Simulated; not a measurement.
Base system: Na₂S in the anti-fluorite structure (space group Fm-3m, No. 225; a = 6.568 Å). Axes: x, y, z lie along the cube axes.

Computed with PBE (PAW; 420 eV plane waves; spin-orbit coupling left out).

Perturbation: a pure shear with ε_xy = ε_yx = 0.0171, atoms relaxed at fixed cell.

Problem. Predict the stress tensor and what it implies for the stiffness.

Solution. Stress of the strained cell less that of the base (GPa, compression positive):
```
   0.02   -0.59    0.00
  -0.59    0.02    0.00
   0.00    0.00    0.02
```

Then −Δσ/γ with γ = 2ε = 0.0342 gives secant stiffness values (nonlinear terms included at this strain): C66 ≈ 17 GPa.

Stability against distortions was not tested.
